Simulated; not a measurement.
The parent structure is BeSe in the zinc blende structure (space group F-43m, No. 216; a = 5.129 Å). Axes: x, y, z lie along the cube axes.

Method: Kohn–Sham DFT with the PBEsol functional, run with PAW and 420 eV plane waves, no spin-orbit coupling.

The change: the cell is compressed by 2.50 % along z with no lateral relaxation, atoms relaxed at fixed cell.

**Question.** Predict the stress tensor and what it implies for the stiffness.

**Answer.** Stress of the strained cell less that of the base (GPa, compression positive):
```
   1.47    0.00    0.00
   0.00    1.47    0.00
   0.00    0.00    3.37
```

Then −Δσ_ii/ε with ε = -0.0250 gives secant stiffness values (nonlinear terms included at this strain): C33 ≈ 135 GPa, C13 ≈ 59 GPa and C23 ≈ 59 GPa.

As a check, the harmonic strain energy −½ V₀ Δσ:ε is 4.4 meV/atom; the computed energy rise is 4.4 meV/atom.

No phonon test of stability was made.
